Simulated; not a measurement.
Consider FeSi (space group P2_13, No. 198; a = 4.431 Å; ferromagnetic).

Method: r2SCAN, no SOC.

One change was made to it. Results:

The density rises by 0.05 g/cm³, from 6.41 g/cm³ to 6.46 g/cm³; the magnetic state stays ferromagnetic.

Problem. Name the change that was made.
(A) pressure 18 GPa
(B) pressure 45 GPa
(C) pressure 1.8 GPa

Solution. C, pressure 1.8 GPa. For comparison, the density in the other runs: pressure 18 GPa gives 6.86 g/cm³; pressure 45 GPa gives 7.48 g/cm³.

The magnetic state is the one reached from the starting moments; real FeSi has no magnetic order and is a narrow-gap semiconductor at low temperature, whereas this run gives a ferromagnetic metal with about 1.2 μB per Fe. A nonmagnetic state was not compared at zero pressure. Load acts through the strain it causes; cell and atoms are relaxed under it. Stability against distortions was not tested. Competing high-pressure phases were not computed. Starting moments died away, wholly or in part, for pressure 45 GPa; another magnetic solution may exist.
